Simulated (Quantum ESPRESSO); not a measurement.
## σyz against shear in bcc Mo (space group 229): C44 (Quantum ESPRESSO, LDA)

```yaml
crystal:
  lattice:
    - [-1.55562, 1.55873, 1.55873]
    - [1.55562, -1.55251, 1.55251]
    - [1.55562, 1.55251, -1.55251]
  atoms:
    - { symbol: Mo, position: [0.00000, 0.00000, 0.00000] }
```

Computed with LDA (PZ), GBRV 1.5 ultrasoft (LDA) pseudopotentials (plane waves; Quantum ESPRESSO). Settings: ecutwfc = 52 Ry; ecutrho = 416 Ry; occupations = smearing; smearing = fermi-dirac; degauss = 0.0036749 Ry; potentials = {Mo: mo_lda_v1.uspp.F.UPF}; K_POINTS = automatic 40 40 40 0 0 0; conv_thr = 1e-10 Ry. The cell above is the first row's. The rows shear the cubic cell: the yz and zy parts of the deformation are each γ/2. At γ = 0 the shear stress vanishes by symmetry. Stress is positive in tension. In all rows the k mesh is held.

```csv
γ (%),σyz (GPa)
0.4,0.415
0.8,0.832
1.2,1.253
1.6,1.678
2.0,2.108
2.4,?
```

The 5 complete rows are fitted with a straight line, σyz against γ. With u = γ - 1.2, the rows have u = -0.8000, -0.4000, 0.0000, 0.4000, 0.8000. Means: u 0, σyz 1.2572. About the means, the sum of products is 1.6928 and the sum of squares of u is 1.6000; the slope is their ratio. Least squares gives σyz = 1.2572 + 1.05800·u. Residuals (row less fit): 0.0042, -0.0020, -0.0042, -0.0024, 0.0044; standard error 0.0046 (degrees of freedom: 3). The slope of the line, 1.05800 GPa per cent, gives 100 × 1.05800 = 106 GPa, for the static lattice. This is a mean stiffness over the fitted range: the stress rises slightly faster than linearly, so C44 in the limit of zero shear is a little lower.

Question: Estimate the missing σyz (γ = 2.4); what did the run itself give?

Answer: u = 1.2000, so σyz = 1.2572 + 1.05800 × 1.2000 = 2.5268 GPa. The calculation gives 2.544 GPa, 0.0172 GPa above the prediction (0.8 % of the range of σyz in the table). The row lies outside the fitted rows, so this is an extrapolation. From the scatter of the fitted rows alone, a prediction at this place has a standard error of 0.0067 GPa, so the miss is 2.6 times that.

Carrying the step between the two nearest rows on in a straight line would have given 2.538, off by 0.006; series whose last step already gives the withheld value aren't shown. The reference cell has the volume at which an earlier scan in this program and functional put its minimum by a fit. The unstrained cell stands at a pressure of -0.22 GPa, and the constants belong to that pressure. Spin polarisation is off. Without a gap such slopes are sensitive to mesh and smearing. 1 of the planned runs didn't end soundly and are left out. Cutoffs and mesh are single choices, not tested for convergence of this quantity. Series with a scatter that would blur these digits, or in which a gap closes, are not shown. Strain series were run only where this level's volume lies within 10 % of a first guess from the measured size.
